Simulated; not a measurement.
A stack in vacuum: Zr-slab (1×1) on GaN-ML (1×1), started at antiparallel, shifted by (2/3,1/3) (facing Zr atop Ga, held by symmetry; GaN-ML a predicted or substrate-bound sheet, here free; layers strained to one cell); the local minimum reached from a spacing of 3.1 Å, and another start can end elsewhere.

Method: PBE+D3(BJ) (plane waves to 420 eV, PAW). Scalar-relativistic, without spin–orbit coupling. Its k-point mesh 15×15×1, Fermi–Dirac width 0.05 eV. A dipole correction is on.

Predict its spacing, binding and band alignment.


- gap between facing atomic planes: 3.50 Å
- step of the vacuum level across the stack (top less bottom): +0.31 eV
- in-plane strain of Zr-slab against the same thin slab relaxed alone: +1.8 %
- interaction energy of the frozen layers: -31.5 meV/Å²
- interaction energy without the D3 term at this geometry: -4.0 meV/Å²
- work functions of the lower and upper faces: 3.92 and 4.23 eV
- electron and hole barriers of GaN-ML, by shifting the isolated sheet's edges rigidly with the potential inside it: 0.50 and 1.67 eV
- work function of the free Zr-slab face: 4.20 eV
- electron barrier by the Schottky–Mott rule, from the layers frozen as in the stack: 1.27 eV
